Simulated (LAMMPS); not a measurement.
MD of Co (hcp) at zero pressure, 900 atoms, as a liquid; each row is its own run.

All values are model results, not measurements: classical MD, pair style meam, file MoCoNiVFeAlCr_2nn.meam, run in LAMMPS.

```csv
T (K),volume (Å³/atom)
1240,11.986
1410,12.137
1590,12.308
1770,12.478
1940,12.640
2300,12.989
2480,13.159
2830,13.511
```

Question: Fit a straight line, y = a + b x, to these rows (x is the first column, y the second) and predict the run at x = 2210.

Answer: Least squares gives a = 10.785 and b = 0.0009594. At x = 2210 the fit predicts 12.905 Å³/atom. The run itself gave 12.891 ± 0.007 Å³/atom, so the fit is 0.11 % high.

Caution (rows 1240; 1410; 1590): this liquid lies under the melting point of about 1620 K that MEAM MoCoNiVFeAlCr_2nn.meam gives, so it is undercooled.
